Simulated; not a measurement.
**Response to strain in AlAs**

Take AlAs in the zinc blende structure (space group F-43m, No. 216; a = 5.6743 Å) as the base. Axes: x, y, z lie along the cube axes.

Strains are applied to the cell and any free atomic positions relax; under biaxial strain the out-of-plane vector relaxes too.

Calculations: PBEsol (PAW; 420 eV plane waves; no SOC), earlier PAW set.

Candidates:
(a) biaxial strain −0.51 %, plane normal [001], relaxed out of plane
(b) isotropic strain −2.97 %
(c) biaxial strain +1.75 %, plane normal [110], relaxed out of plane
(d) isotropic strain +1.40 %

For the base:

- Band gap = 1.34 eV

Order them by band gap, lowest first.

(b) isotropic strain −2.97 % (1.18 eV), (c) biaxial strain +1.75 %, plane normal [110], relaxed out of plane (1.22 eV), (a) biaxial strain −0.51 %, plane normal [001], relaxed out of plane (1.30 eV), (d) isotropic strain +1.40 % (1.41 eV)

A biaxial case was relaxed in a doubled cell and then solved in the primitive one. No phonon test of stability was made.
